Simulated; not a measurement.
## Fe2O3: pressure series

Consider Fe₂O₃ in the corundum structure (space group R-3c, No. 167; a = 4.7736 Å, c = 13.3117 Å (hexagonal axes); ferromagnetic).

Cell and atoms are relaxed at each pressure.

Method: PBE, spin-orbit coupling left out, earlier PAW set.

```csv
pressure (GPa),volume per atom (Å³/atom)
0,8.757
3,8.657
7,8.534
15,8.313
30,7.968
50,7.603
75,?
100,6.948
```

**Question.** Fit the third-order Birch–Murnaghan form P(V) = (3B₀/2)[(V₀/V)^(7/3) − (V₀/V)^(5/3)]·[1 + (3/4)(B₀′ − 4)((V₀/V)^(2/3) − 1)] (squares taken in P) to the rows shown and predict the withheld row.

**Answer.** Least squares on the printed values gives V₀ = 8.755 Å³/atom, B₀ = 259 GPa, B₀′ = 4.4; this predicts 7.240 Å³/atom, and the run gives 7.241 Å³/atom, in agreement.

Load acts through the strain it causes; cell and atoms are relaxed under it. No phonon test of stability was made. No other phases were tried under pressure. No Hubbard U is applied and the magnetic state is the run's own (Fe2O3 ferromagnetic); other magnetic orders, which need larger cells, were not tried and can change the gap. In its common phase, real Fe2O3 is an antiferromagnetic insulator at low temperature.
